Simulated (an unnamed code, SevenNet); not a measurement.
## HgO (P3₂21, No. 154, 6 atoms in the cell; start mp-1077107; the hexagonal, cinnabar-type form of HgO, not the orthorhombic one, montroydite): properties by level of theory

```tsv
level (code)	lattice constant a (Å)	c axis length (Å)
SevenNet-l3i5	3.738	8.941
PBEsol (unnamed code)	3.614	8.746
PBE-D3(BJ) (unnamed code)	3.662	8.841
PBE-D4 (unnamed code)	3.661	8.841
```

Caveats: the relaxation could not lower the start's symmetry, so the cell can be a saddle point above a distorted one (SevenNet-l3i5, PBEsol, PBE-D3(BJ), PBE-D4). The unnamed code's density-functional and Hartree–Fock values are scalar-relativistic unless marked +SOC, with PAW data made under PBE.

The start named mp-… is a Materials Project structure.

The unnamed code is an electronic-structure program.
